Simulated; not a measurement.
# Several settings converged on CaCu4As2 (R3m, 7 atoms in the cell)

```
Ca(Cu2As)2
1.0
    2.07008     1.19516     7.59123
   -2.07008     1.19516     7.59123
    0.00000    -2.39032     7.59123
Ca Cu As
1 4 2
Direct
  0.00220   0.00220   0.00220
  0.14454   0.14454   0.14454
  0.85546   0.85546   0.85546
  0.56134   0.56134   0.56134
  0.43866   0.43866   0.43866
  0.25217   0.25217   0.25217
  0.74783   0.74783   0.74783
```

Base method: LDA (PW92), default PAW files made with PBE (plane waves).

Base settings: basis.ecutwfc = 420 eV; kpoints.mp_grid.grid = 6 6 6; hamiltonian.xc = lda; hamiltonian.pseudopotentials = {kind: paw} (the program's default PAW files); scf.occupations.method = gaussian; scf.occupations.width = 0.1 eV.

The count of work is k-points × plane waves × bands × iterations; it is no time. Core times come from one kind of shared machine, to one figure; runs under 30 s give none.

**Shifted k-point meshes**

In this ladder: kpoints.mp_grid.shift = 0.5 0.5 0.5.

Only quantities that move along the ladder and can be compared are tabulated.

```csv
kpoints.mp_grid.grid,free energy less the last step's (meV/atom),pressure (GPa),largest difference of a force vector from the last step's (eV/Å),count of work / last,core time / last (rough)
2 2 2,261.20,-7.32,1.027,0.014,–
4 4 4,20.23,-7.57,0.207,0.048,–
6 6 6,3.59,-7.48,0.057,0.13,–
8 8 8,-0.70,-7.37,0.015,0.29,0.3
10 10 10,-0.53,-7.29,0.002,0.48,0.5
13 13 13,0.00,-7.27,0.000,1.0,1
```

Coarsest kpoints.mp_grid.grid that holds the pressure within 0.05 GPa of the last step, with all finer ones: 10 10 10; the step before is off by 0.10 GPa.

Coarsest kpoints.mp_grid.grid that holds the free energy within 5 meV/atom of the last step, with all finer ones: 6 6 6, at 0.13 of the last step's count of work; the step before is off by 20 meV/atom.

Coarsest kpoints.mp_grid.grid that holds the forces within 0.01 eV/Å of the last step, with all finer ones: 10 10 10; the step before is off by 0.015 eV/Å.

**The k-point mesh at a smearing width of 0.05 eV**

In this ladder: scf.occupations.width = 0.05 eV.

The second cell is the first with its lattice scaled by 0.98.

Only quantities that move along the ladder and can be compared are tabulated.

```tsv
kpoints.mp_grid.grid	free energy less the last step's (meV/atom)	energy of the compressed cell less the first (meV/atom)	pressure (GPa)	largest difference of a force vector from the last step's (eV/Å)	count of work / last	core time / last (rough)
3 3 3	73.19	-31.36	-8.03	0.448	0.035	–
5 5 5	5.92	-27.94	-7.44	0.100	0.10	–
7 7 7	-0.09	-27.88	-7.44	0.041	0.26	0.3
10 10 10	-0.83	-27.02	-7.30	0.015	0.68	0.7
12 12 12	0.00	-26.71	-7.23	0.000	1.0	1
```

Coarsest kpoints.mp_grid.grid that holds the free energy within 5 meV/atom of the last step, with all finer ones: 7 7 7, at 0.26 of the last step's count of work and about 0.3 of the last step's time; the step before is off by 5.9 meV/atom.

Coarsest kpoints.mp_grid.grid that holds the forces within 0.02 eV/Å: not settled: the last two steps still differ by 0.015 eV/Å, over half the tolerance, so the ladder does not show it.

Coarsest kpoints.mp_grid.grid that holds the pressure within 0.5 GPa of the last step, with all finer ones: 5 5 5, at 0.10 of the last step's count of work; the step before is off by 0.81 GPa.

Two neighbours can agree and both be off: 5 5 5 and 7 7 7 differ by 0.06 meV/atom in the energy of the compressed cell less the first, yet lie about 1.2 meV/atom from the last step.

**The mesh under tetrahedron occupations**

In this ladder: scf.occupations.method = tetrahedron; scf.occupations.width = default.

Only quantities that move along the ladder and can be compared are tabulated.

| kpoints.mp_grid.grid | free energy less the last step's (meV/atom) | pressure (GPa) | largest difference of a force vector from the last step's (eV/Å) | count of work / last | core time / last (rough) |
|---|---|---|---|---|---|
| 4 4 4 | 22.45 | -6.98 | 0.135 | 0.032 | – |
| 5 5 5 | 6.28 | -7.18 | 0.055 | 0.039 | – |
| 6 6 6 | 2.54 | -7.24 | 0.021 | 0.066 | – |
| 9 9 9 | -0.52 | -7.25 | 0.007 | 0.17 | 0.2 |
| 14 14 14 | -0.13 | -7.25 | 0.003 | 0.59 | 0.6 |
| 17 17 17 | 0.00 | -7.27 | 0.000 | 1.0 | 1 |

Coarsest kpoints.mp_grid.grid that holds the pressure within 0.1 GPa of the last step, with all finer ones: 5 5 5, at 0.039 of the last step's count of work; the step before is off by 0.28 GPa.

Coarsest kpoints.mp_grid.grid that holds the free energy within 1 meV/atom of the last step, with all finer ones: 9 9 9, at 0.17 of the last step's count of work and about 0.2 of the last step's time; the step before is off by 2.5 meV/atom.

On the base run: the starting cell comes from a database of computed structures (which also holds hypothetical and non-ambient phases and stackings), without a prior relaxation at this level. Its lattice was rescaled by up to half a per cent. One atom was moved a little off its site on purpose. Spin polarisation is off. In the base run, with a pressure of about -7 GPa the cell is away from its equilibrium volume at this level. The program's pressure includes its estimate of the finite-basis (Pulay) stress. The run gives no clean gap (levels at the Fermi energy touch, overlap or are partly filled at this smearing), which alone does not show that the compound is a metal.

Keys are those of the program.
